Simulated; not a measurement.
**A worked fit of the energy against the vacuum, with one run withheld: a (001) slab of KCl (cut from a parent of space group no. 225; 8 atoms in the cell)**

```yaml
crystal:
  lattice:
    - [4.43436, 0.00000, 0.00000]
    - [-4.43436, 4.43436, 0.00000]
    - [0.00000, 0.00000, 39.40668]
  atoms:
    - { symbol: Cl, position: [0.00000, 0.50000, 0.46021] }
    - { symbol: Cl, position: [0.00000, 0.00000, 0.38065] }
    - { symbol: Cl, position: [0.00000, 0.50000, 0.61935] }
    - { symbol: Cl, position: [0.00000, 0.00000, 0.53978] }
    - { symbol: K, position: [0.00000, 0.00000, 0.46021] }
    - { symbol: K, position: [0.00000, 0.50000, 0.38065] }
    - { symbol: K, position: [0.00000, 0.00000, 0.61935] }
    - { symbol: K, position: [0.00000, 0.50000, 0.53978] }
```

Computed with PBE (plane waves, PAW).

Base settings: basis.ecutwfc = 30.9 Ry; kpoints.mp_grid.grid = 7 7 1; hamiltonian.xc = pbe; hamiltonian.pseudopotentials = {kind: paw} (the program's default PAW files); scf.occupations.method = fermi_dirac; scf.occupations.width = 0.0015 Ry.

The last step of the ladder, which sets the zero, is vacuum between outermost atoms (Å) = 30.0.

The starting cell has typed, rounded lattice constants, without a prior relaxation at this level. The slab is cut from that crystal, and its faces are unrelaxed. Its lattice was rescaled by up to half a per cent. Spin polarisation is off, though cut faces can carry moments; a gap of a slab can lie between surface states.

The differences are negative here: closer images bind.

An empirical form: the interaction of two facing surfaces decays exponentially with the gap, by the tails of the wave functions or, on ionic faces, by the in-plane pattern of charges: ln|ΔF| = a + b·d. One k-point is taken across the vacuum.

| vacuum (Å) | size of F less the last step's (meV/atom) | ln of it |
|---|---|---|
| 4.0 | 17.71 | 2.874 |
| 5.0 | 4.74 | 1.556 |
| 6.0 | 1.15 | 0.140 |
| 7.0 | ? | ? |
| 8.0 | 0.06 | -2.813 |

Question: Fit the line to the 4 rows given and predict the withheld one.

Answer: Means: x̄ = 5.7500, ȳ = 0.43925. Σ(x − x̄)(y − ȳ) = -12.49 and Σ(x − x̄)² = 8.750, so b = -1.428 and a = ȳ − b·x̄ = 8.6502; the decay length is 0.70 Å. The largest residual of the fitted rows is 0.064. At x = 7.0 the line gives -1.346, that is 0.26 meV/atom. The run gave 0.27 meV/atom, a miss of 0.01 meV/atom (4 %). The table is a window of a longer ladder. The rows were chosen because the form fits them, the withheld one included, so this shows the method and is no test of the form.

Left out of this page: 7 runs of the series outside the window shown, repeating another row's setting, or not comparable.

Keys are those of the program.
